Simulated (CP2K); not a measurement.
# Short convergence ladders for a (001) slab of Ca(HO)2 (cut from a parent of space group no. 164; 5 atoms in the cell)

```
CELL_PARAMETERS angstrom
      3.56859     0.00000     0.00000
     -1.78430     3.09049     0.00000
      0.00000     0.00000    18.22191
ATOMIC_POSITIONS crystal
  Ca 0.00000 0.00000 0.50000
  H  0.66667 0.33333 0.38415
  H  0.33333 0.66667 0.61585
  O  0.66667 0.33333 0.43697
  O  0.33333 0.66667 0.56303
```

Base method: PBEsol, GPW, DZVP-MOLOPT-SR-GTH basis, GTH-PBE potentials (GTH_POTENTIALS) (CP2K).

Base settings: CUTOFF = 500 Ry; REL_CUTOFF = 50 Ry; SMEAR/METHOD = FERMI_DIRAC; ELECTRONIC_TEMPERATURE = 580.23 K; KPOINTS/SCHEME = MONKHORST-PACK 4 4 1; GAMMA_CENTERED = T; XC_FUNCTIONAL = PBE:PBESOL; Ca/BASIS_SET = DZVP-MOLOPT-SR-GTH; Ca/POTENTIAL = GTH-PBE-q10; H/BASIS_SET = DZVP-MOLOPT-SR-GTH.

Core times come from one kind of shared machine, to one figure; runs under 30 s give none.

**The vacuum**

The mesh stays at the base's, so the ladder's end is converged at best in this setting alone.

Only quantities that move along the ladder and can be compared are tabulated; forces are left out, as grid noise moves with the cell.

| vacuum between outermost atoms (Å) | free energy less the last step's (meV/atom) | gap on the mesh (eV) | core time / last (rough) |
|---|---|---|---|
| 3.0 | -4.55 | 3.766 | 0.6 |
| 4.0 | -1.01 | 4.101 | 0.5 |
| 5.0 | -0.37 | 4.399 | – |
| 6.0 | 0.05 | 4.544 | – |
| 7.0 | 0.40 | 4.591 | – |
| 8.0 | 0.00 | 4.602 | 0.6 |
| 10.0 | 0.51 | 4.605 | 0.7 |
| 12.0 | 0.47 | 4.605 | – |
| 14.0 | 0.04 | 4.605 | 0.8 |
| 17.0 | 0.46 | 4.605 | 0.8 |
| 20.0 | 0.01 | 4.605 | 0.8 |
| 25.0 | 0.26 | 4.605 | 0.8 |
| 30.0 | 0.00 | 4.605 | 1 |

Smallest vacuum between outermost atoms (Å) that holds the gap on the mesh within 0.01 eV of the last step, with all finer ones: 8.0; the step before is off by 0.014 eV.

Smallest vacuum between outermost atoms (Å) that holds the free energy within 2 meV/atom of the last step, with all finer ones: 4.0; the step before is off by 4.6 meV/atom.

**The cutoff of the density grid**

The mesh stays at the base's, so the ladder's end is converged at best in this setting alone.

Only quantities that move along the ladder and can be compared are tabulated.

| CUTOFF | free energy less the last step's (meV/atom) | largest difference of a force vector from the last step's (eV/Å) | core time / last (rough) |
|---|---|---|---|
| 250 Ry | -0.67 | 0.146 | – |
| 300 Ry | 0.05 | 0.057 | 0.3 |
| 350 Ry | -0.76 | 0.041 | – |
| 420 Ry | -0.87 | 0.067 | 0.3 |
| 500 Ry | -0.93 | 0.060 | 0.4 |
| 600 Ry | -0.60 | 0.016 | 0.3 |
| 750 Ry | -0.18 | 0.027 | 0.5 |
| 1000 Ry | 0.00 | 0.000 | 1 |

Coarsest CUTOFF that holds the free energy within 0.5 meV/atom of the last step, with all finer ones: 750 Ry; the step before is off by 0.60 meV/atom.

Coarsest CUTOFF that holds the forces within 0.02 eV/Å: not settled: the last two steps still differ by 0.027 eV/Å, over half the tolerance, so the ladder does not show it.

On the base run: the starting cell comes from a database of computed structures (which also holds hypothetical and non-ambient phases and stackings), without a prior relaxation at this level. The slab is cut from that crystal, and its faces are unrelaxed. Its lattice was rescaled by up to half a per cent. Spin polarisation is off, though cut faces can carry moments; a gap of a slab can lie between surface states. Values carry the incompleteness of an atom-centred basis. The potentials were made for another functional than the one used.

Left out of this page: 1 run of the series outside the window shown, repeating another row's setting, or not comparable.
